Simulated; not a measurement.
The parent structure is Ge₂Sb₂Te₅ (Kooi stacking, Te–Sb–Te–Ge–Te–Ge–Te–Sb–Te; space group P-3m1, No. 164; a = 4.224 Å, c = 16.872 Å). Axes: x lies along a and z along c of the hexagonal cell.

Computed with PBEsol, PAW, 420 eV (no SOC), earlier PAW set.

Base values:

```
Property                              Result
---------------------  ---------------------
Valence-band top at Γ  0.00, -0.85, -1.13 eV
```

One thing is altered: tensile biaxial strain of 2.15 % in the plane normal to [001], as in epitaxy on a mismatched substrate; the out-of-plane cell vector and the atoms relax.

Q: How does this affect the out-of-plane strain?

A: The out-of-plane strain amounts to -2.10 %.

Q: Estimate the effect on the valence-band top at Γ.

A: The valence-band top at Γ (three highest levels, from the VBM) becomes 0.00, -0.77, -1.12 eV (base: 0.00, -0.85, -1.13 eV).

Spin-orbit coupling, missing from the scalar runs, can matter with Sb and Te. Whether these cells are dynamically stable was not tested.
